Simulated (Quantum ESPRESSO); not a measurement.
**Short convergence ladders for PbI2 (P3m1, 6 atoms in the cell)**

```
PbI2
1.0
    4.64093     0.00000     0.00000
   -2.32046     4.01916     0.00000
    0.00000     0.00000    14.62399
Pb I
2 4
Cartesian
  2.32047   1.33972   7.36345
  0.00000   2.67944   0.00146
  2.32047   1.33972  12.74261
  0.00000   2.67944   5.43062
  0.00000   0.00000   1.87991
  0.00000   0.00000   9.19191
```

Base method: LDA (PZ), GBRV 1.5 ultrasoft (LDA) pseudopotentials (plane waves; Quantum ESPRESSO).

Base settings: ecutwfc = 40 Ry; ecutrho = 200 Ry; occupations = smearing; smearing = fermi-dirac; degauss = 0.00147 Ry; potentials = {Pb: pb_lda_v1.uspp.F.UPF, I: i_lda_v1.uspp.F.UPF}; K_POINTS = automatic 3 3 1 0 0 0; conv_thr = 1e-11 Ry; mixing_beta = 0.7.

The count of work is k-points × plane waves × bands × iterations; it is no time. Core times come from one kind of shared machine, to one figure; runs under 30 s give none.

**The k-point mesh**

Only quantities that move along the ladder and can be compared are tabulated.

| K_POINTS | free energy less the last step's (meV/atom) | pressure (GPa) | largest difference of a force vector from the last step's (eV/Å) | count of work / last | core time / last (rough) |
|---|---|---|---|---|---|
| automatic 2 2 1 0 0 0 | 75.05 | -1.82 | 0.226 | 0.023 | 0.1 |
| automatic 3 3 1 0 0 0 | 6.61 | -2.30 | 0.043 | 0.034 | 0.08 |
| automatic 4 4 2 0 0 0 | 2.19 | -2.30 | 0.008 | 0.091 | 0.2 |
| automatic 6 6 2 0 0 0 | 0.22 | -2.31 | 0.001 | 0.16 | 0.3 |
| automatic 8 8 3 0 0 0 | 0.01 | -2.31 | 0.000 | 0.28 | 0.5 |
| automatic 10 10 3 0 0 0 | 0.00 | -2.31 | 0.000 | 0.41 | 0.3 |
| automatic 12 12 4 0 0 0 | 0.00 | -2.31 | 0.000 | 0.78 | 0.9 |
| automatic 14 14 4 0 0 0 | 0.00 | -2.31 | 0.000 | 1.0 | 1 |

Coarsest K_POINTS that holds the free energy within 5 meV/atom of the last step, with all finer ones: automatic 4 4 2 0 0 0, at 0.091 of the last step's count of work and about 0.2 of the last step's time; the step before is off by 6.6 meV/atom.

Coarsest K_POINTS that holds the pressure within 0.1 GPa of the last step, with all finer ones: automatic 3 3 1 0 0 0, at 0.034 of the last step's count of work and about 0.08 of the last step's time; the step before is off by 0.49 GPa.

Coarsest K_POINTS that holds the forces within 0.02 eV/Å of the last step, with all finer ones: automatic 4 4 2 0 0 0, at 0.091 of the last step's count of work and about 0.2 of the last step's time; the step before is off by 0.043 eV/Å.

**Shifted k-point meshes**

Only quantities that move along the ladder and can be compared are tabulated.

| K_POINTS | free energy less the last step's (meV/atom) | pressure (GPa) | largest difference of a force vector from the last step's (eV/Å) | count of work / last | core time / last (rough) |
|---|---|---|---|---|---|
| automatic 2 2 1 1 1 1 | -23.90 | -2.48 | 0.099 | 0.027 | 0.1 |
| automatic 4 4 1 1 1 1 | -0.61 | -2.32 | 0.005 | 0.086 | 0.2 |
| automatic 5 5 2 1 1 1 | -0.27 | -2.32 | 0.001 | 0.21 | 0.3 |
| automatic 7 7 2 1 1 1 | -0.02 | -2.31 | 0.000 | 0.37 | 0.6 |
| automatic 9 9 3 1 1 1 | 0.00 | -2.31 | 0.000 | 1.0 | 1 |

Coarsest K_POINTS that holds the forces within 0.02 eV/Å of the last step, with all finer ones: automatic 4 4 1 1 1 1, at 0.086 of the last step's count of work and about 0.2 of the last step's time; the step before is off by 0.099 eV/Å.

Coarsest K_POINTS that holds the free energy within 2 meV/atom of the last step, with all finer ones: automatic 4 4 1 1 1 1, at 0.086 of the last step's count of work and about 0.2 of the last step's time; the step before is off by 24 meV/atom.

Coarsest K_POINTS that holds the pressure within 0.1 GPa of the last step, with all finer ones: automatic 4 4 1 1 1 1, at 0.086 of the last step's count of work and about 0.2 of the last step's time; the step before is off by 0.17 GPa.

On the base run: the starting cell comes from a database of computed structures (which also holds hypothetical and non-ambient phases and stackings), without a prior relaxation at this level. Its lattice was rescaled by up to half a per cent. One atom was moved a little off its site on purpose.
